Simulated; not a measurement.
Starting structure for Li on the 1x1 (0001) surface of hcp Ti, one in a 2x2 cell, started at the site 'bridge Ti-Ti (span 2.9 Å)'.

```
CELL_PARAMETERS angstrom
      5.87727     0.00000     0.00000
     -2.93864     5.08987     0.00000
      0.00000     0.00000    26.00000
ATOMIC_POSITIONS crystal
  Ti 0.33333 0.16667 0.36988
  Ti 0.33333 0.66667 0.36988
  Ti 0.83333 0.16667 0.36988
  Ti 0.83333 0.66667 0.36988
  Ti 0.16667 0.33333 0.45305
  Ti 0.16667 0.83333 0.45305
  Ti 0.66667 0.33333 0.45305
  Ti 0.66667 0.83333 0.45305
  Ti 0.33333 0.16667 0.54695
  Ti 0.33333 0.66667 0.54695
  Ti 0.83333 0.16667 0.54695
  Ti 0.83333 0.66667 0.54695
  Ti 0.16667 0.33333 0.63012
  Ti 0.16667 0.83333 0.63012
  Ti 0.66667 0.33333 0.63012
  Ti 0.66667 0.83333 0.63012
  Li 0.16667 0.08333 0.72859
```

Computed with PBE (plane waves to 420 eV, PAW).

Model: 17-atom slab, 6.8 Å thick at the start under the adsorbate (thin: gaps and levels are the slab's own), 6x6x1 mesh, Fermi-Dirac 0.1 eV, dipole correction, 8 atoms held, the rest relaxed; start symmetry kept, larger cells not searched; no spin, no spin-orbit, no U, no dispersion correction. Held atoms (counted from 1): 1, 2, 3, 4, 5, 6, 7, 8.

Which atoms move most when this structure relaxes, how far, and what energy is gained?

the energy falls by 0.084 eV. At the end it is bonded to 3 Ti. In PBE it is, or lies within 0.03 eV of, the lowest of the starts that converged. Moves over a fifth of the largest (Å, atoms counted from 1):

```json
[
 {"atom": "Li17", "Δx": "0.64", "Δy": "0.37", "Δz": "-0.11"}
]
```

Path of the relaxation:

```
step  E − E_final (eV)  largest force component (eV/Å)
----  ----------------  ------------------------------
1                0.084                           0.490
2                0.026                           0.165
3                0.017                           0.032
4                0.011                           0.026
5                0.005                           0.030
6                0.001                           0.028
8                0.000                           0.025
```
